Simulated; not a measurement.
Given:

```xyz
2
Lattice="0.0000 2.1982 2.1982 2.1982 0.0000 2.1982 2.1982 2.1982 0.0000" Properties=species:S:1:pos:R:3 pbc="T T T"
Ga     0.0000     0.0000     0.0000
N      3.2973     3.2973     3.2973
```

Calculation: PBEsol, rigid bands (plane waves, PAW, scalar-relativistic). Condition of this run: hydrostatic pressure 15 GPa (the target of the relaxation). How the cell was made: cell and atoms relaxed with PBEsol, then loaded as said.

Task: Predict the hole conductivity mass (n e² τ/σ) at 300 K, by direction if it differs.

Result: 0.91 mₑ.

Task: Predict the electron conductivity mass (n e² τ/σ) at 300 K, by direction if it differs.

Result: 0.20 mₑ.

Task: And the band gap?

Result: 2.14 eV at this level; semilocal functionals usually fall short of the measured gap.

Rigid bands, one relaxation time for all states, no polarons. Spin-orbit coupling is left out; where it splits the top of the valence band it changes the hole mass and lowers the gap by about a third of the splitting.

GaN under load (space group F-43m) is not the form stable at room temperature and pressure; it is a metastable, high-pressure, high- or low-temperature or hypothetical form.
